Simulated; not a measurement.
## SnO, thickness series

Start from SnO in the litharge type structure (space group P4/nmm, No. 129; a = 3.770 Å, c = 4.560 Å; layered, stacked along the Cartesian z axis).

Free-standing slabs (4 atom(s) a layer) normal to the stacking axis with 15 Å of vacuum; in-plane cell relaxed.

Calculations: PBEsol-D3(BJ)/PAW, without spin-orbit coupling.

Notes on the quantities. excess energy per area of both faces: slab less bulk energy over the cell's area: twice a surface energy; uncertain by up to 0.1 J/m².

```csv
case,band gap,excess energy per area of both faces,thickness between the outermost nuclei,gap character
base,zero,–,–,–
1 layer,3.01 eV,0.89 J/m²,2.36 Å,"indirect, M–Γ (60 % along) → M–Γ (27 % along)"
2 layers,0.68 eV,0.9 J/m²,6.97 Å,"indirect, k = (0.083, 0.083, 0) in the run's primitive reciprocal basis → M"
3 layers,0.08 eV,1.0 J/m²,11.53 Å,"indirect, M–Γ (90 % along) → M"
```

The excess energy carries the mismatch between the slab's and the bulk's meshes. Stability against distortions was not tested. All final runs are without spin polarisation. The zero or small gap of SnO can change with the level of theory.
